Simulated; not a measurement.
Structures of equal composition on the (100) surface of rock-salt TaC: Mg on all Ta sites of the second plane; Mg on all Ta sites of the top plane. The slabs share one bottom face, and each structure is named by its start. These are constructed structures in small cells; real faces may alloy, dewet or reconstruct in larger ones, and not all known structures of the face are among them. Slabs of about 11 Å with all that they carry, Fermi-Dirac smearing of 0.1 eV. Bottom of the slabs: a bare face, its two planes held. Relaxed from the named starts with such symmetry as they have, on meshes of like density; energies extrapolated to zero smearing; no spin-orbit coupling, no U. Spin-polarised runs, if any, are marked in brackets, and their order is one that fits the cell; the others ran without spin.

Host crystal: rock-salt TaC, a metal or without a clear band gap (PBE).

Computed with r2SCAN, at the PBE geometry (plane waves to 500 eV, PAW).

Problem. Rank these by energy per 1x1 cell (lowest first), as r2SCAN, at the PBE geometry gives it.

Solution. Mg on all Ta sites of the second plane (0.000 eV), Mg on all Ta sites of the top plane (0.389 eV)
